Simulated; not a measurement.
**Au on the 1x1 (110) surface of 3C silicon carbide (cut with top plane C + Si), one in a 2x2 cell, started at the site 'over C at depth 1.5 Å'**

Host crystal: 3C silicon carbide, with a band gap (PBE, scalar-relativistic without spin-orbit coupling).

Level of theory: PBE (plane waves to 420 eV, PAW).

Slab: 49 atoms, 7.7 Å thick at the start under the adsorbate (thin: gaps and levels are the slab's own); k 3x3x1, smearing 0.01 eV, dipole-corrected; 24 atoms held, the rest relaxed; held to the start's symmetry, so lower structures may exist; spin-polarised, ending with about 0.3 μB a cell, a value that depends on the mesh; orders that need a larger cell were not tried, no spin-orbit, no U, no dispersion correction. The slab shows no gap over 0.04 eV on its mesh. At the end it is bonded to Si. In PBE this state lies 0.24 eV over the lowest of the starts that converged ('bridge C-Si (span 3.9 Å)').

```yaml
adsorption energy against an atom of fcc Au: 0.76 eV
work_function_of_the_top_face: 4.73 eV
change_of_the_step_from_the_bottom_to_the_top_vacuum_level_against_the_clean_slab: -0.39 eV
energy_released_by_relaxation: 0.72 eV
height of the binding atom over the mean of the host atoms within 0.3 Å of the top one: 1.568 Å
nearest_host_atoms_of_the_binding_atom: Si at 2.38 Å, C at 2.61 Å, C at 2.61 Å
largest_move_of_a_host_atom: 0.26 Å
note: in the relaxation the adsorbate left its starting site by 0.6 Å
cost: very roughly 24 core-minutes
```

A negative adsorption energy means that the adsorbate is more stable on the surface than in its reference.
